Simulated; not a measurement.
## CO on the 1x1 (111) surface of ScAl3 (cut with top plane 3 Al + Sc), one in a 1x1 cell, started at the site 'hollow Al-Al-Sc over Al at depth 4.9 Å'

Host crystal: ScAl3, a metal or without a clear band gap (PBE).

Calculation: r2SCAN, at the PBE geometry (plane waves to 500 eV, PAW).

Set-up: 18 atoms, 7.4 Å thick at the start under the adsorbate (thin: gaps and levels are the slab's own); mesh 6x6x1; 0.1 eV smearing; dipole correction on; single point; on the structure that PBE left under its start's symmetry; no spin, no spin-orbit, no U, no dispersion correction. At the end it is bonded to Sc. In PBE it is, or lies within 0.03 eV of, the lowest of the starts that converged; the order may differ at this level.

```yaml
adsorption energy against CO(g) at the same level: -103 kJ/mol
work_function_of_the_top_face: 5.12 eV
change_of_the_work_function: 0.80 eV
change_of_the_step_from_the_bottom_to_the_top_vacuum_level_against_the_clean_slab: 0.77 eV
height of the binding atom over the mean of the host atoms within 0.3 Å of the top one: 2.112 Å
nearest_host_atoms_of_the_binding_atom: Sc at 2.24 Å, Al at 3.56 Å, Al at 3.56 Å
caution: the clean host was not checked against rearrangement in a larger or rattled cell
note: in the relaxation the adsorbate left its starting site by 1.7 Å
cost: very roughly 70 core-seconds
```

A negative adsorption energy means that the adsorbate is more stable on the surface than in its reference.
